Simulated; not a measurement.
The reference is BaO in the rock salt structure (space group Fm-3m, No. 225; a = 5.573 Å). Axes: x, y, z lie along the cube axes.

Method: PBE (plane waves to 420 eV, PAW, no spin-orbit coupling).

For the base:

The pressure is 0.01 GPa. The band gap is 2.10 eV.

One thing is altered: the symmetric strain tensor [0.0159 0.0026 -0.0194; 0.0026 0.0035 0.0271; -0.0194 0.0271 -0.0134], atoms relaxed at fixed cell.

Task: What happens to the pressure?

Result: The pressure (mean of the normal stresses, compression positive) decreases by 0.37 GPa to -0.36 GPa.

Task: Predict the new energy relative to the base.

Result: The energy rises by 13 meV/atom.

Task: Predict the new band gap.

Result: The band gap drops by 0.12 eV (2.10 eV → 1.98 eV).

Whether these cells are dynamically stable was not tested.

The program is an electronic-structure code.
